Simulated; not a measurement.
## A computed series for AlN: response to strain

The reference is AlN in the zinc blende structure (space group F-43m, No. 216).

```yaml
crystal:
  lattice:
    - [0.00000, 2.20159, 2.20159]
    - [2.20159, 0.00000, 2.20159]
    - [2.20159, 2.20159, 0.00000]
  atoms:
    - { symbol: Al, position: [0.00000, 0.00000, 0.00000] }
    - { symbol: N, position: [0.25000, 0.25000, 0.25000] }
```

Strains are applied to the cell and any free atomic positions relax.

The values are results of PBE (PAW; 420 eV plane waves; no SOC), not measurements.

Candidates:
(a) isotropic strain +1.00 %
(b) isotropic strain +2.00 %
(c) isotropic strain −0.50 %
(d) isotropic strain +2.50 %
(e) isotropic strain −1.50 %

Notes on the quantities. energy relative to the base: free energy F.

**Question.** Order them by energy relative to the base, lowest first.

**Answer.** (c) isotropic strain −0.50 % (+1.5 meV/atom), (a) isotropic strain +1.00 % (+5.6 meV/atom), (e) isotropic strain −1.50 % (+14 meV/atom), (b) isotropic strain +2.00 % (+22 meV/atom), (d) isotropic strain +2.50 % (+34 meV/atom)

No phonon test of stability was made. This is not the structure that AlN has at room temperature and ambient pressure.
